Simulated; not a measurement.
A self-consistent single point of SrLaMnO₄ (I4mm, 7 atoms in the cell) with the unnamed code.

Level of theory: PBEsol+U, PAW files made with PBE (plane waves; the unnamed code).

```yaml
crystal:
  lattice:
    - [-1.94487, 1.94487, 6.43341]
    - [1.94487, -1.94487, 6.43341]
    - [1.94487, 1.94487, -6.43341]
  atoms:
    - { symbol: Sr, position: [0.64320, 0.64320, 0.00000] }
    - { symbol: La, position: [0.35656, 0.35656, 0.00000] }
    - { symbol: Mn, position: [0.00283, 0.00283, 0.00000], spin: 4.0 }
    - { symbol: O, position: [0.99443, 0.49443, 0.50000] }
    - { symbol: O, position: [0.49443, 0.99443, 0.50000] }
    - { symbol: O, position: [0.83219, 0.83219, 0.00000] }
    - { symbol: O, position: [0.17636, 0.17636, 0.00000] }
```
(The spins are starting values, not results.)

Reference input (self-consistent single point, DFT, PBEsol+U, plane waves, PAW files made with PBE): kpoints.mp_grid.grid = 7 7 7; hamiltonian.xc = pbesol; hamiltonian.pseudopotentials = {kind: paw} (the program's default PAW files); hamiltonian.hubbard.sites = [{species: Mn, l: d, u_eff: 3.9}] eV; hamiltonian.hubbard.projectors = ortho-atomic; magnetization.spin_polarized = true; scf.occupations.method = fermi_dirac; scf.occupations.width = 0.1 eV. This run's input differs from it in these lines:

```diff
@@ -20,3 +20,3 @@
     sites:
-      - { species: Mn, l: d, u_eff: 3.9 }
+      - { species: Mn, l: d, u_eff: 2.0 }
     projectors: ortho-atomic
```

Log, with long lists cut:

```
SCF iter   1: F=—  HF=-15775.169876 eV  |F-HF|=—  |Δ(HF+E_count)|=         —  Δρ=6.36e-2 (↑6.36e-2 ↓5.31e-2)  dr2=1.07e1  dr2_m=1.85e-1  M=3.998 μB ∫|m|=4.173 μB  β_m=1.00  ethr=3.10e-3  ⟨swp⟩=7.9  Hψ=13928  notcnv=0
all-band conjugate gradients solve this SCF's bands
preconditioner: auto → Kerker (q_TF=auto, 2.517 Å⁻¹)
spin=Collinear: Kerker preconditioning applied to the charge; magnetization (m = ρ↑ − ρ↓) channel mixes plain (no charge-response kernel on spin).
   [... lines left out ...]
SCF iter  14: F=—  HF=-15773.631726 eV  |F-HF|=—  |Δ(HF+E_count)|=   2.83e-7  Δρ=8.67e-6 (↑8.67e-6 ↓7.54e-6)  dr2=2.89e-7  dr2_m=3.55e-9  M=4.000 μB ∫|m|=4.167 μB  β_m=0.82  ethr=2.70e-9  ⟨swp⟩=2.1  Hψ=4406  notcnv=0  defer=86
SCF iter  15: F=-15773.631726 eV  HF=-15773.631726 eV  |F-HF|=3.10e-8  |Δ(HF+E_count)|=   1.98e-8  Δρ=5.86e-6 (↑5.86e-6 ↓4.07e-6)  dr2=6.54e-8  dr2_m=3.00e-9  M=4.000 μB ∫|m|=4.167 μB  ethr=1.67e-10  ⟨swp⟩=11.0  Hψ=16138  notcnv=0
SCF 1 converged in 15 iterations: F = -15773.631726 eV  dr2 = 6.54e-8
the last iteration of the SCF fills more bands at one k-point than at another: 31 at σ=↑ k=3 and 33 at σ=↑ k=0 …
Magnetization: 4.0000 μB (32.0000 up, 28.0000 down)
Absolute magnetization: 4.1831 μB (∫|ρ↑−ρ↓|, with the PAW one-centre terms)
Spin contamination: 0.0845 ħ² per cell (⟨S²⟩ above its minimum at these occupations)
Per-site moments (μB) at R_I (Å): [(0.002114404064988095, 1.0030763786175), (0.010408415865745042, 0.9564228976500002), (3.3259582286610923, 0.80349466984283), (0.020822971468308627, 0.80349466984283), (0.020822971468307482, 0.80349466984283), [...]
Free energy (F): -15773.631726 eV
   [... lines left out ...]
Fermi energy:    11.245769 eV
   [... lines left out ...]
--- Stress (GPa, compression-positive) ---
       -6.509086       0.000000      -0.000000
        0.000000      -6.509086       0.000000
       -0.000000      -0.000000      -7.190726
  P = ⅓ Tr σ = -6.7363 GPa (-67.363 kbar)
  The stress holds the Pulay correction. Without it, at fixed plane waves, as pw.x and ABINIT print it: P = -7.1100 GPa
Occupation matrices written to occupation_matrices
```

The run converged in 15 iterations. 

The starting cell comes from a database of computed structures (which also holds hypothetical and non-ambient phases and stackings), without a prior relaxation at this level. With one magnetic atom in the cell only a parallel order is possible. With U or open f shells several self-consistent states can exist. With a pressure of about -7 GPa the cell is away from its equilibrium volume at this level. The unnamed code's pressure includes its estimate of the finite-basis (Pulay) stress.

These are the values that this program gave, and no reference: magnets with a U can end in a higher state.

Cost on one core of a shared machine: roughly 60 s.

Keys are those of the unnamed code.
